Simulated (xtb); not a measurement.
xtb 6.7.1, GFN1-xTB: Mg(Cl)(hfac)(tmeda), 40 atoms. The geometry is a generated start, not checked to be a minimum at this level.

```yaml
run_flags: --grad
method: GFN1-xTB
"--acc": 1 (default)
"--etemp (K)": 300 (default)
basis_functions: 132
valence_electrons: 134
```

One run each on 1 thread. Values of broydamp tried: 0.02, 0.05, 0.1, 0.2, 0.4 (default), 0.6, 0.8, 1.

Problem. How does the count of SCC iterations change with broydamp, and where is it least?

Solution. Fewest SCC iterations, within one of each other: 0.2 with 12, 0.4 (default) with 11, 0.6 with 12. The count rises to 20 at 0.02. All converge to one solution.

| broydamp | SCC iterations | end |
|---|---|---|
| 0.02 | 20 | same solution |
| 0.05 | 18 | same solution |
| 0.1 | 15 | same solution |
| 0.2 | 12 | same solution |
| 0.4 (default) | 11 | same solution |
| 0.6 | 12 | same solution |
| 0.8 | 14 | same solution |
| 1 | 15 | same solution |
